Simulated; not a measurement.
The parent structure is HfB2 (space group P6/mmm, No. 191; relaxed with 0.1 eV smearing).

```
CELL_PARAMETERS angstrom
      3.14568     0.00000     0.00000
     -1.57284     2.72424     0.00000
      0.00000     0.00000     3.48634
ATOMIC_POSITIONS crystal
  Hf 0.00000 0.00000 0.00000
  B  0.66667 0.33333 0.50000
  B  0.33333 0.66667 0.50000
```

Cartesian axes are those of the cell as printed.

All numbers come from DFT with PBE, PAW potentials and a 420 eV plane-wave cutoff, no spin-orbit coupling.

Base values:

| Property | Result |
|---|---|
| Shortest interatomic distance | 1.816 Å |
| Band gap | zero |

It is then changed as follows: tensor shear ε_xz = +2.00 % (engineering shear γ = 0.0400); the atoms relax in the strained cell.

Task: How does this affect the stress?

Result: The stress (xx, yy, zz, yz, xz, xy; compression positive) amounts to (0.7, 0.1, 0.8, 0.0, -10.3, 0.0) GPa.

Task: How does this affect the energy relative to the base?

Result: The energy increases by 13 meV/atom.

Task: What does the calculation give for the shortest interatomic distance after the change?

Result: The shortest interatomic distance stays 1.816 Å.

Task: Estimate the effect on the band gap.

Result: The band gap remains zero.

No phonon test of stability was made. All final runs are without spin polarisation.
